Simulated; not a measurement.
These are PBE (plane waves to 420 eV, PAW) values and carry that method's errors.

Plane-averaged electrostatic potential energy along the normal, in eV from the Fermi level, for a constructed model of the (110) surface of bcc W, a cell of two sites (a+b, b-a) surface alloy, Pd on one W site of the top plane (bottom of the slab: a bare face, its two planes held):

(z (Å), V (eV)): (3.72, 4.90); (4.01, 4.89); (4.30, 4.89); (4.58, 4.89); (4.87, 4.87); (5.16, 4.85); (5.44, 4.80); (5.73, 4.69); (6.02, 4.48); (6.30, 4.07); (6.59, 3.24); (6.88, 1.62); (7.16, -1.58); (7.45, -8.06); (7.73, -15.90); (8.02, -20.90); (8.31, -20.76); (8.59, -15.58); (8.88, -7.93); (9.17, -2.88); (9.45, -3.51); (9.74, -9.65); (10.03, -17.31); (10.31, -21.73); (10.60, -20.78); (10.89, -14.89); (11.17, -7.16); (11.46, -2.81); (11.74, -4.16); (12.03, -10.75); (12.32, -18.11); (12.60, -21.81); (12.89, -20.09); (13.18, -13.72); (13.46, -6.17); (13.75, -2.66); (14.04, -4.97); (14.32, -12.10); (14.61, -19.06); (14.90, -21.86); (15.18, -19.19); (15.47, -12.28); (15.76, -5.01); (16.04, -2.37); (16.33, -5.27); (16.61, -12.59); (16.90, -19.38); (17.19, -21.85); (17.47, -18.90); (17.76, -12.01); (18.05, -5.33); (18.33, -3.85); (18.62, -7.22); (18.91, -12.84); (19.19, -17.15); (19.48, -17.59); (19.77, -13.22); (20.05, -6.56); (20.34, -1.10); (20.62, 2.08); (20.91, 3.43); (21.20, 4.06); (21.48, 4.37); (21.77, 4.52); (22.06, 4.59); (22.34, 4.63); (22.63, 4.65); (22.92, 4.65); (23.20, 4.66); (23.49, 4.66); (23.78, 4.66); (24.06, 4.66)

Model: 12-atom slab, 11.2 Å thick at the start with caps and adatoms (thin: gaps and levels are the slab's own), 12x8x1 mesh, Fermi-Dirac 0.1 eV, dipole correction, 4 atoms held, the rest relaxed; symmetry of the start imposed; no spin, no spin-orbit, no U. It is one candidate, not shown to be the stable structure of the face.

The vacuum level lies 4.66 eV above the Fermi level over the top face and 4.90 eV above it under the bottom face.
